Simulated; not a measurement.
Subject: the surface energy of the Bi(0001) slab, the mean of its two faces. Reaction: 12 Bi (R-3m) → cell A.

Cell A: a slab of Bi (R-3m) cut along (0001), 12 atoms, hexagonal cell of 4.58 Å (18.2 Å²), symmetry P-3m1 within 0.02 Å, 22.1 Å thick under 16 Å of vacuum, in-plane vectors held at the crystal's; planes from bottom to top: Bi × 12, in six bilayers, with longer and weaker bonds between them than within them; all atoms within 0.5 Å of the crystal's sites, in a cell too small to show a reconstruction; spin state with PBE: run without spin, k-point mesh 12×12×1.
```
CELL_PARAMETERS angstrom
      4.58057     0.00000     0.00000
     -2.29028     3.96689     0.00000
      0.00000     0.00000    37.95415
ATOMIC_POSITIONS crystal
  Bi 0.00000 0.00000 0.25140
  Bi 0.66667 0.33333 0.20865
  Bi 0.66667 0.33333 0.36011
  Bi 0.33333 0.66667 0.31738
  Bi 0.33333 0.66667 0.46781
  Bi 0.00000 0.00000 0.42490
  Bi 0.00000 0.00000 0.57510
  Bi 0.66667 0.33333 0.53219
  Bi 0.66667 0.33333 0.68262
  Bi 0.33333 0.66667 0.63989
  Bi 0.33333 0.66667 0.79135
  Bi 0.00000 0.00000 0.74860
```

Reference: Bi (R-3m), 2 atoms in the cell, the relaxed perfect crystal repeated, atoms not moved again, k-point mesh 12×12×12 on the run's own vectors.

Plane-wave PAW calculations with the program, its PAW set soft_1, cutoff 420 eV. The structures are at rest with PBE, within the held lattices. Neutral cells; Fermi-Dirac smearing of at most 0.10 eV in the solids, energies taken to zero width. A dispersion term (D3(BJ), or D4 for r2SCAN) was computed beside these levels and is taken off wherever the name lacks it. Static lattices, no vibrational contributions. Cells are local rest points, mostly with their start's symmetry. The runs are scalar-relativistic, without spin-orbit coupling. Values are for these cell sizes.

Q: What is the computed value (PBE)?

A: 0.17 J/m², for 12 Bi (R-3m) → cell A.
